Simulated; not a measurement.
Troubleshooting the program: a failed run on a (001) slab of SiNi (cut from a parent of space group no. 62; 16 atoms in the cell). The aim is a self-consistent single point with DFT, revPBE, plane waves, PAW files made with PBE.

Cell that was meant: a = 3.2715 Å, b = 5.0644 Å, c = 22.5481 Å, α = 90.00°, β = 90.00°, γ = 90.00°.

Part of the input:

```yaml
  occupations:
    method: gaussian
    width: 0.136
  max_iter: 2
output:
  forces: true
  eigenvalues: true
```

Log, with long lists cut:

```
SCF iter   1: F=—  HF=-51860.428142 eV  |F-HF|=—  |Δ(HF+E_count)|=         —  Δρ=9.35e-2  dr2=6.34e1  ethr=3.10e-3  ⟨swp⟩=12.7  Hψ=8809  notcnv=0
all-band conjugate gradients solve this SCF's bands
preconditioner: auto → LDOS
SCF iter   2: F=—  HF=-51859.926969 eV  |F-HF|=—  |Δ(HF+E_count)|=   5.01e-1  Δρ=1.60e-1  dr2=7.83e1  ethr=3.10e-3  ⟨swp⟩=16.8  Hψ=7989  notcnv=0
Error: did not converge after 2 iterations: dr2 = 7.83e1 (threshold 1.00e-7), under the density mixer `msr1`, which `scf.mixing.algorithm: auto` chose by the deck's other keys (type `scf.mixing.algorithm: msr1` to keep it); raise `scf.max_iter`, which need not help a stalled SCF, or adjust the mixing (`scf.mixing`) or, under a smearing, its width (`scf.occupations.width`, in either direction: another width is another result); this SCF holds its density and magnetisation to the symmetry operations that it keeps, and cannot end on a state that breaks one of them: if the state sought breaks one, re-run with `crystal.symmetry.detect: false`, without `crystal.symmetry.time_reversal: [...]
```

### Question
Diagnose the run.

### Answer
The fault is an iteration limit that is too low. The loop is cut before its threshold is met, so whatever is printed at the end is not self-consistent. To fix it, raise the limit, or leave it to the default. The run ended unconverged after 2 iterations.

The sound input it was made from differs as follows (other fixes are possible):
```diff
-  max_iter: 2
```

With that input, the run converged in 15 iterations: free energy E − TS (on the zero of these files) -51853.1287 eV; Fermi level (on the code's own zero) 5.57 eV; pressure averaged over the cell with its vacuum 4.19 GPa; largest force (vector length) 1.539 eV/Å (DFT, revPBE, plane waves, PAW files made with PBE).

On the sound input: the starting cell comes from a database of computed structures (which also holds hypothetical and non-ambient phases and stackings), without a prior relaxation at this level. The slab is cut from that crystal, and its faces are unrelaxed. Its lattice was rescaled in the plane by a random factor within 2.5 % of one. Spin polarisation is off. The two faces of this cut differ, and no dipole correction was used. Forces in this geometry exceed 1 eV/Å. Without a gap this mesh is coarse (it stands for a supercell whose shortest in-plane vector is 15 Å).

Keys are those of the program.
